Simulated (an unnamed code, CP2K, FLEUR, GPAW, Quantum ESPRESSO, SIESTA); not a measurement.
**One structure in several programs: Mg₂Cu (Ibam, 6 atoms in the cell)**

Self-consistent single point.

```
CELL_PARAMETERS angstrom
     -3.19527     3.20147     2.59491
      3.19527    -3.20147     2.59491
      3.19527     3.20147    -2.59491
ATOMIC_POSITIONS crystal
  Mg 0.66795 0.83211 0.50006
  Mg 0.33205 0.16789 0.49994
  Mg 0.83205 0.33211 0.16416
  Mg 0.16795 0.66789 0.83584
  Cu 0.75000 0.75000 0.00000
  Cu 0.25000 0.25000 0.00000
```

Shared settings, as the unnamed code writes them: kpoints.mp_grid.grid = 5 5 5; scf.occupations.method = fermi_dirac; scf.occupations.width = 0.1 eV. Potentials and cutoffs stand in the table.

```
code                                                                                                                                 model  pressure (GPa)  largest force (eV/Å)         cutoff
----------------  ------------------------------------------------------------------------------------------------------------------------  --------------  --------------------  -------------
FLEUR                                                         LDA (Perdew-Zunger), all-electron FLAPW (FLEUR), scalar-relativistic valence               –                 0.125  Kmax 4 1/bohr
GPAW                                                                         LDA (Perdew-Wang 92), GPAW PAW datasets LDA (gpaw-data 1.0.1)           -2.86                 0.120         850 eV
CP2K                                                  LDA (Pade form), GPW, DZVP-MOLOPT-SR-GTH basis, GTH-PADE potentials (GTH_POTENTIALS)           -0.95                 0.232   grid 1000 Ry
SIESTA            LDA PW92, numerical atomic orbitals DZP, PseudoDojo LDA standard norm-conserving potentials (rewritten from UPF to PSML)           -0.97                 0.101    grid 400 Ry
unnamed                                                                                                LDA (PW92), PAW files made with PBE           -2.89                 0.124        default
Quantum ESPRESSO                                                                       LDA (PZ), GBRV 1.5 ultrasoft (LDA) pseudopotentials           -3.20                 0.124          50 Ry
```

A dash marks a value that a program does not give, or that is left out as unsure.

On the unnamed code's run: spin polarisation is off.

The spread over the programs that give each value: pressure within 2.25 GPa; largest force within 0.131 eV/Å.

CP2K and SIESTA use small atom-centred bases, whose incompleteness enters pressures, forces and empty levels differently from a plane-wave cutoff. FLEUR treats all electrons, but the usual bases taken here (sphere radii, linearisation, local orbitals, empty states) were not tested for convergence, so the values are no reference for the others. The unnamed code's pressure is given at a fixed set of plane waves, as the other plane-wave codes print theirs. The same LDA comes in different parametrisations, which differ slightly. In the pressure, CP2K (by 1.93) and SIESTA (by 1.92) lie more than 1 GPa from the median of the plane-wave programs. In the largest force, only CP2K lies more than 0.08 eV/Å from the median of the plane-wave programs.

The starting cell comes from a database of computed structures (which also holds hypothetical and non-ambient phases and stackings), without a prior relaxation at this level.

Left out of this page: Elk (not drawn, or without a comparable value).

Keys are those of the unnamed code.
